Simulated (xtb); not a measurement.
xtb 6.7.1, GFN2-xTB: Fe(phen)3, charge +2, multiplicity 1, 67 atoms. The geometry is a generated start, not checked to be a minimum at this level.

| Item | Result |
|---|---|
| method | GFN2-xTB |
| --acc | 1 (default) |
| --etemp (K) | 300 (default) |
| detailed input (--input) | none: ANC optimiser, Lindh (1995) Hessian, microcycle=20, maxdispl=1.0, hlow=0.01 (default) |
| basis functions | 202 |
| valence electrons | 204 |

Charge 2 and multiplicity 1 are set for this test and not shown to be the ground state.

The structure is relaxed from this start with --opt LEVEL for the levels crude, sloppy, loose, lax, normal, tight, vtight, extreme, once each. Up to the end of the extreme run atoms move by at most 0.16 Å along an axis.

Task: Which level is enough to come within 1 meV of the tightest end point?

Result: normal: 20 cycles against 44, ending 0.54 meV above.

```
level    cycles  energy above the extreme run (meV)  gradient norm (eV/Å)
-------  ------  ----------------------------------  --------------------
crude         1                                  10                  0.14
sloppy        1                                  10                  0.14
loose         1                                  10                  0.14
lax          10                                 3.0                 0.024
normal       20                                0.54                0.0071
tight        30                                0.13                0.0035
vtight       42                          under 0.01                0.0011
extreme      44                                   —                0.0016
```
